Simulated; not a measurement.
Step 1 of the relaxation of P on the Sb site in zinc-blende GaSb, charge 0: positions (Å) and forces (eV/Å). The numbers are results of PBE, PAW (plane waves to 420 eV), not measurements. 2×2×2 shifted k-points, no spin polarisation. The relaxation began from host sites, with small random moves. Other starts of this defect can end lower.

```
64
Lattice="12.4252 0.0000 0.0000 0.0000 0.0000 -12.4252 0.0000 12.4252 0.0000" Properties=species:S:1:pos:R:3:forces:R:3 pbc="T T T"
Ga    -0.0003    -0.0019    -0.0088   -0.0316    0.0652    0.0713
Ga     0.0474     3.1284    -3.1357    0.2974    0.5546    0.9146
Ga     3.1493     3.1343     0.0311   -0.8412    0.3187   -0.7164
Ga     3.1015    -0.0073    -3.1085   -0.0215    0.0246    0.0038
P      1.5605     4.6696    -1.4945    0.1218   -0.0617   -0.2875
Sb     1.5471     1.5584    -4.6635    0.1990   -0.0936   -0.0442
Sb     4.6532     1.5494    -1.5584   -0.0065    0.0938    0.0134
Sb     4.6524     4.6625    -4.6548    0.0473   -0.0758    0.0231
Ga     0.0167     6.1779    -0.0461    0.6005   -0.4640   -0.3723
Ga    -0.0084     9.3221    -3.1064    0.0148   -0.0317   -0.0239
Ga     3.1018     9.3240    -0.0059    0.0769   -0.0057    0.0593
Ga     3.1407     6.1969    -3.0597   -0.9303   -0.5577    0.3731
Sb     1.5475    10.8712    -1.5462    0.0036   -0.0089   -0.0948
Sb     1.5523     7.7595    -4.6530    0.0714   -0.1000    0.1652
Sb     4.6560     7.7609    -1.5599    0.0759    0.1259    0.2149
Sb     4.6676    10.8727    -4.6557   -0.0867   -0.0626   -0.0175
Ga    -0.0010    -0.0083    -6.2094   -0.0443    0.0625   -0.0583
Ga    -0.0049     3.1063    -9.3265    0.0185    0.0236    0.0417
Ga     3.1013     3.1138    -6.2121    0.0313   -0.0184   -0.0069
Ga     3.1111     0.0053    -9.3134   -0.0395    0.0330   -0.0385
Sb     1.5577     4.6671    -7.7643   -0.0808   -0.0752   -0.0510
Sb     1.5518     1.5595   -10.8783    0.0457    0.0114   -0.0247
Sb     4.6629     1.5600    -7.7611   -0.0294   -0.0443    0.0400
Sb     4.6582     4.6577   -10.8633    0.1907    0.2224    0.0905
Ga     0.0059     6.2072    -6.2085   -0.0535    0.0435    0.0100
Ga     0.0081     9.3190    -9.3228   -0.1009   -0.0488    0.0018
Ga     3.1062     9.3099    -6.2123   -0.0067    0.0497    0.0215
Ga     3.0981     6.2125    -9.3227    0.0508    0.0675    0.0318
Sb     1.5468    10.8711    -7.7721    0.1098    0.0054    0.0678
Sb     1.5570     7.7677   -10.8800   -0.0578   -0.1165   -0.0964
Sb     4.6677     7.7639    -7.7628   -0.0887   -0.0172   -0.0633
Sb     4.6656    10.8760   -10.8668   -0.0595   -0.0073   -0.0656
Ga     6.2176     0.0069     0.0029   -0.0725   -0.0380   -0.0187
Ga     6.2148     3.1120    -3.0997   -0.0457   -0.0325   -0.0429
Ga     9.3223     3.1016     0.0069   -0.0398    0.0527   -0.0438
Ga     9.3173    -0.0058    -3.0996    0.0011    0.0879   -0.0417
Sb     7.7593     4.6656    -1.5523    0.1033   -0.0621    0.0102
Sb     7.7572     1.5558    -4.6595    0.0541   -0.0332    0.0366
Sb    10.8730     1.5604    -1.5480    0.1419    0.0872   -0.1436
Sb    10.8632     4.6583    -4.6589    0.1440    0.0815    0.0257
Ga     6.2120     6.2136    -0.0089   -0.0117    0.0267    0.0922
Ga     6.2129     9.3105    -3.1032   -0.0179    0.0361   -0.0242
Ga     9.3223     9.3107    -0.0014    0.0099    0.0994    0.0418
Ga     9.3171     6.2127    -3.1151   -0.0250    0.0001    0.0729
Sb     7.7573    10.8690    -1.5529    0.0554   -0.0317    0.0306
Sb     7.7594     7.7633    -4.6535    0.0506    0.0303   -0.0459
Sb    10.8666     7.7587    -1.5521    0.0788   -0.0258   -0.1035
Sb    10.8704    10.8792    -4.6647   -0.0528   -0.0700    0.0551
Ga     6.2107    -0.0084    -6.2101    0.0061    0.0855   -0.0075
Ga     6.2167     3.1017    -9.3124    0.0287   -0.0183   -0.0315
Ga     9.3211     3.1092    -6.2044   -0.0543   -0.0834   -0.0186
Ga     9.3267     0.0039    -9.3166   -0.0677   -0.0150    0.0308
Sb     7.7658     4.6602    -7.7568    0.0023    0.0094   -0.0338
Sb     7.7666     1.5471   -10.8787    0.0233    0.0559    0.0909
Sb    10.8686     1.5578    -7.7589    0.0509   -0.0007   -0.0129
Sb    10.8692     4.6649   -10.8787    0.0570   -0.0255   -0.0136
Ga     6.2123     6.2214    -6.2108   -0.0201   -0.0450    0.0330
Ga     6.2049     9.3154    -9.3219    0.0639    0.0252    0.0235
Ga     9.3101     9.3183    -6.2142    0.0155    0.0182    0.0183
Ga     9.3109     6.2146    -9.3225    0.0569    0.0416    0.0361
Sb     7.7574    10.8744    -7.7635    0.0462   -0.0242   -0.0679
Sb     7.7688     7.7735   -10.8754   -0.0761   -0.0627    0.0081
Sb    10.8725     7.7671    -7.7569    0.0124   -0.0226   -0.0745
Sb    10.8749    10.8780   -10.8659    0.0050   -0.0598   -0.0636
```

The cell's energy here lies 0.51 eV above the relaxed end, reached after 4 steps.
